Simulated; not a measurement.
A computed series for YN: response to strain

Consider YN in the rock salt structure (space group Fm-3m, No. 225).

```
YN
1.0
    0.00000     2.44784     2.44784
    2.44784     0.00000     2.44784
    2.44784     2.44784     0.00000
Y N
1 1
Direct
  0.00000   0.00000   0.00000
  0.50000   0.50000   0.50000
```

Cartesian axes are those of the cell as printed.

Strains are applied to the cell and any free atomic positions relax; under biaxial strain the out-of-plane vector relaxes too.

The values are results of r2SCAN/PAW, scalar-relativistic without spin-orbit coupling, not measurements.

Notes on the quantities. energy relative to the base: free energy F.

```tsv
biaxial strain, plane normal [001], relaxed out of plane (%)	energy relative to the base (meV/atom)
-3	35.1
-2.5	23.9
-2	15.0
-1.5	8.3
-1	3.6
-0.5	?
0	0.0
```

Q: Fit ΔE = Aε² + Bε³ (ε in %) to the rows shown and predict the withheld row.

A: Least squares on the printed values gives A = 3.46 and B = -0.15 meV/atom (largest residual 0.0 meV/atom); this predicts 0.9 meV/atom, and the run gives 0.9 meV/atom, in agreement.

No phonon test of stability was made.
